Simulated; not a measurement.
BP (F-43m) under hydrostatic pressure (compression positive): electron conductivity mass by PBE with spin-orbit coupling, rigid bands (plane waves, PAW). The unloaded cell, whose axes the loads refer to:

BP has the cubic space group F-43m (No. 216), the zinc blende structure, Pearson symbol cF8. Lattice parameters: a = 4.520 Å, b = 4.520 Å, c = 4.520 Å, α = 90.00°, β = 90.00°, γ = 90.00°. B on 4a is surrounded by 4 P at 1.957 Å (tetrahedral). P on 4d is coordinated by 4 B at 1.957 Å (tetrahedral). (Neighbours: up to the widest gap in distance over summed covalent radii, below 1.35, at either atom.)
(The calculation used a cell of 2 atoms; values per cell refer to that cell.)

```tsv
hydrostatic pressure (compression positive) (GPa)	volume per atom (Å³)	electron conductivity mass (mₑ)
-12	12.54	0.333
-8	12.16	?
-4	11.83	0.333
0	11.54	0.334
4	11.29	0.336
8	11.05	0.339
16	10.65	0.344
24	10.30	0.350
```

### Question
Fit a straight line to ln(electron conductivity mass) against the load over the rows given, and predict the row at -8 GPa.

### Answer
The means are x̄ = 5.143 GPa and ȳ = -1.0836; Σ(x − x̄)(y − ȳ) = 1.317 and Σ(x − x̄)² = 886.9, so the slope is 0.149 % per GPa, and the rows given lie within 0.94 % of the line. At -8 GPa the line gives 0.332 mₑ; the calculation gives 0.332 mₑ, 0.049 % from it.

Masses are for dilute carriers at 300 K, harmonic means over directions unless an axis is named. Stresses and pressures are the targets of the relaxation. The structure type is held at every load. Geometry: cell and atoms relaxed with PBEsol.
